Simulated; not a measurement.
Surface: wurtzite AlN(10-10), 3x2 cell, 3 double layers, lowest double layer fixed; cell 9.3 x 10.0 Å; about 6 Å thick over its heavy atoms, 24 atoms held. Level of theory: PBE-D3(BJ) (plane waves to 420 eV, PAW). k mesh 1 x 1 x 1. The slab states were run without spin polarisation. Results hold for this slab, coverage and mesh. No zero-point or entropy terms are included. Relaxed states are local minima reached from one prepared geometry each.

Two relaxed structures of one slab, which carries what is left from the product of an earlier step (H2O dissociates at its O-H bond, O on Al and H on N (to an N site 1.8 Å from the first)). First:

```
atom     x (Å)  y (Å)  z (Å)
------  ------  -----  -----
N(3)     1.576  4.362  6.349
N(12)    0.011  6.834  7.229
Al(13)   0.024  5.069  7.010
Al(14)   1.523  7.410  6.403
Al(16)   1.576  4.944  4.530
N(24)    3.114  1.884  7.198
N(36)    3.114  6.821  7.226
Al(37)   3.114  4.900  7.310
N(51)   -1.550  4.346  6.381
Al(62)  -1.550  7.409  6.465
Al(64)  -1.550  4.954  4.518
O(a0)    3.114  4.550  9.011
H(a1)    3.114  7.076  8.221
H(a2)    3.114  3.601  9.209
```

Second:

```
atom     x (Å)  y (Å)  z (Å)
------  ------  -----  -----
N(3)     1.559  4.324  6.116
N(12)    0.018  6.815  7.236
Al(13)   0.264  4.879  7.348
Al(14)   1.559  7.401  6.340
Al(16)   1.560  4.945  4.432
N(24)    3.094  1.879  7.179
N(36)    3.100  6.815  7.235
Al(37)   2.854  4.879  7.347
N(51)   -1.470  4.385  6.503
Al(62)  -1.586  7.396  6.437
Al(64)  -1.510  4.932  4.604
O(a0)    1.559  4.808  8.597
H(a1)    3.032  7.102  8.219
H(a2)    0.091  7.102  8.219
```

Question: Which bonds form, break or change markedly between them, and what is the energy change?

Answer: 
```csv
pair,first (Å),second (Å),change
N(12)-H(a2),4.90,1.03,forms
Al(13)-O(a0),3.72,1.80,forms
O(a0)-H(a2),0.97,2.75,breaks
```
Energy change +0.20 eV.
